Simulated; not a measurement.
Take SiC in the zinc blende structure (space group F-43m, No. 216; a = 4.380 Å) as the base. Axes: x, y, z lie along the cube axes.

(Cell as relaxed with PBE.)

Levels (PAW, earlier PAW set): PBE (420 eV, no SOC); r2SCAN (500 eV, no SOC).

Each level relaxes its own structure.

```tsv
base	PBE	r2SCAN
volume per atom	10.50 Å³	10.34 Å³
lattice parameter a	4.380 Å	4.357 Å
band gap	1.37 eV	1.71 eV
```

The change: the cell is compressed by 2.39 % along z with no lateral relaxation; the atoms relax in the strained cell.

```json
[
 {"quantity": "band gap", "PBE": "1.10 eV", "r2SCAN": "1.43 eV"},
 {"quantity": "valence-band top at Γ (three highest levels, from the VBM)", "PBE": "0.00, -0.16, -0.16 eV", "r2SCAN": "0.00, -0.17, -0.17 eV"},
 {"quantity": "energy relative to the base (free energy F)", "PBE": "+7.2 meV/atom", "r2SCAN": "+7.7 meV/atom"}
]
```

PBE's band gap lies 0.33 eV below r2SCAN's; PBE's energy relative to the base lies slightly below r2SCAN's. Neither level is exact; r2SCAN is the comparison here, not a measurement.

Stability against distortions was not tested.
